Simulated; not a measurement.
**TlBr under a change: biaxial strain −0.83 %, plane normal [111], relaxed out of plane**

The parent structure is TlBr in the CsCl type structure (space group Pm-3m, No. 221; a = 4.053 Å). Axes: x, y, z lie along the cube axes.

It is then changed as follows: compressive biaxial strain of 0.83 % in the plane normal to [111], as in epitaxy on a mismatched substrate; the out-of-plane cell vector and the atoms relax.

Calculations: PBE, spin-orbit coupling left out. Γ-centred 8×8×8 mesh, Fermi–Dirac width 0.05 eV.

| quantity | base | changed | shift |
|---|---|---|---|
| volume per atom | 33.29 Å³ | 33.09 Å³ | -0.206 Å³ |
| space group | Pm-3m (No. 221) | R-3m (No. 166) | – |
| shortest interatomic distance | 3.510 Å | 3.488 Å | -0.022 Å |
| energy relative to the base (free energy F) | 0 meV/atom | +0.3 meV/atom | +0.3 meV/atom |
| pressure (mean of the normal stresses, compression positive) | -0.01 GPa | 0.13 GPa | +0.135 GPa |
| band gap | 1.99 eV | 1.98 eV | -0.019 eV |
| gap character | – | direct at L | – |
| electron mass | 0.18 mₑ along k, 0.24 mₑ across (at X) | 0.18 mₑ along k, 0.24 mₑ across (at X) | – |
| valley order (the lowest conduction-band minima on the path, energy above the VBM, named in the base's zone) | X along ⟨100⟩ 1.99 eV; R along ⟨111⟩ 2.35 eV | X along [010] 1.98 eV; R along [111] 2.27 eV | – |
| out-of-plane strain | – | +1.05 % | – |
| ratio −ε⊥/ε∥ | – | 1.27 | – |
| mean in-plane stress (compression positive) | – | +0.2 GPa | – |

Final structure (turned so that z lies along the plane normal):

```yaml
crystal:
  lattice:
    - [5.68454, 0.00000, 0.00000]
    - [2.84227, 4.92295, 0.00000]
    - [2.84227, -1.64098, 2.36477]
  atoms:
    - { symbol: Tl, position: [0.00000, 0.00000, 0.00000] }
    - { symbol: Br, position: [0.00000, 0.50000, 0.50000] }
```

Cost of the whole job for the changed cell (relaxation, final SCF and bands): around 14 core-seconds (rough).

Spin-orbit coupling, missing from the scalar runs, can matter with Tl. Effective masses come from finite differences of ±0.01 Å⁻¹. Along k means along the line from Γ to the band edge. Whether these cells are dynamically stable was not tested. k-point labels follow each cell's own Brillouin zone.
